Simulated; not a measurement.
Defect calculation: Au_Zn in zinc-blende ZnS

Calculation: PBE, PAW (plane waves to 420 eV). The supercell holds 64 host sites (2×2×2 repeats of a cell of 8 atoms), with a 2×2×2 shifted k-point sampling for the final energies. Site at the start: the Zn site. Charged cells carry a point-charge image correction with potential alignment at far atoms. Dielectric constants: PBE linear response of the host. Host gap at this level: 2.01 eV. Finite-size and sampling errors can reach tenths of an eV here. PBE underestimates the host's gap, which shifts levels and can delocalise carriers. Spin–orbit coupling is left out, which matters for these heavy elements. Each state is the lowest found from its start.

Formation energies E_f are given with the Fermi level at the valence-band maximum. Chemical conditions: Zn-rich (Δμ(Zn) = 0.00 eV, Δμ(Au) = -0.43 eV, bounded by ZnAu (Pm-3m); only phases computed here count, gases as isolated molecules at 0 K). Reference phases: Au: fcc Au, Zn: hcp Zn.

Charges with a result: +1, 0, −1. Others weren't obtained, and one of them could lie lower, also by skipping a charge.

| charge | moment (μB) | largest move off a lattice site (Å) | image correction with alignment (eV) | E_f, Zn-rich (eV) |
|---|---|---|---|---|
| +1* | not spin-polarised | 0.10 | – | – |
| 0 | 1.0 | 0.12 | 0.00 | 3.24 |
| −1 | not spin-polarised | 0.13 | 0.04 | 3.86 |

* At this level the carrier isn't localised at the defect: at charge +1 holes occupy the valence band. Such a state is shallow or no state of the defect, and this cell gives it no level. Only a state without spin polarisation was tried at +1. A triplet with two unpaired holes could lie lower and be bound to the defect, so a (+1/0) level in the gap isn't ruled out.

Transition levels above the valence-band maximum: ε(0/−1) = 0.62 eV. On the lower envelope of the bound states, inside the gap: (0/−1) at 0.62 eV.
